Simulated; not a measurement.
(BeTe)4/(MgSe)5 zinc blende (111) superlattice on BeTe (MgSe held in this type, which need not be the stable form)

A (111) superlattice of 4 double layers of BeTe and 5 of MgSe (both in the zinc blende type), in-plane lattice that of BeTe; the cell holds Be4Te4Mg5Se5 (MgSe held in this type, which need not be the stable form). Offsets are the edge of MgSe less that of BeTe.

Values marked by level come from PBE (plane waves to 420 eV, PAW); HSE06 (plane waves to 420 eV, PAW). Geometries and values that name no level are of the first. No spin–orbit coupling; with elements this heavy it can move edges by tenths of an eV. Its k-point mesh 9×9×1, Fermi–Dirac width 0.01 eV. HSE06 ran on meshes of its own (6×6×2); its edges and gaps are taken over the mesh and over extra points off it, mostly where PBE has its edges.

The period comes out as 31.27 Å and the in-plane lattice vector is 4.005 Å. The strain of bulk MgSe held on this lattice, in plane and along the normal comes out as -5.52 %, then +4.24 %, the PBE gap of the superlattice over the mesh and listed points off it is 0.92 eV and the slope of the mean potential energy in BeTe is +2.8 MV/cm × e. The slope of the mean potential energy in MgSe is -0.4 MV/cm × e. The valence offset, MgSe less BeTe (PBE) is -1.19 eV. The valence offset, MgSe less BeTe (HSE06 edges on the PBE line-up) is -1.38 eV, the conduction offset, MgSe less BeTe (HSE06 edges on the PBE line-up) comes out as -0.70 eV and the alignment (HSE06 edges on the PBE line-up) is type II (staggered).

```xyz
18
Lattice="4.0050 0.0000 0.0000 -2.0025 3.4684 0.0000 0.0000 0.0000 31.2663" Properties=species:S:1:pos:R:3 pbc="T T T"
Be     0.0000     0.0000    -0.1388
Te     0.0000     0.0000     2.3061
Be     0.0000     2.3123     3.1283
Te     0.0000     2.3123     5.5724
Be     2.0025     1.1561     6.3967
Te     2.0025     1.1561     8.8421
Be     0.0000     0.0000     9.6546
Te     0.0000     0.0000    12.0887
Mg     0.0000     2.3123    13.4388
Se     0.0000     2.3123    16.0133
Mg     2.0025     1.1561    17.0433
Se     2.0025     1.1561    19.6206
Mg     0.0000     0.0000    20.6516
Se     0.0000     0.0000    23.2286
Mg     0.0000     2.3123    24.2595
Se     0.0000     2.3123    26.8365
Mg     2.0025     1.1561    27.8708
Se     2.0025     1.1561    30.4719
```
